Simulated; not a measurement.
# Zinc-blende NaI (model structure): properties by level of theory

```tsv
level (code)	lattice constant a (Å)	enthalpy of formation (eV/atom)
LDA	6.890	-1.157
PBE	7.162	-1.233
PBEsol	7.061	-1.175
r²SCAN	7.088	-1.400
HSE06	7.123	-1.359
```

Caveats: hybrids on metals are sensitive to the k mesh and can open a false gap (HSE06). The program's density-functional and Hartree–Fock values are scalar-relativistic unless marked +SOC, with PAW data made under PBE.

Static lattice: no zero-point or thermal effects.

A model structure was made by putting elements into a prototype or built by hand; it is no filed structure, need not be a known phase, and can be a saddle point held by its symmetry.

The program is a code for electronic structure.
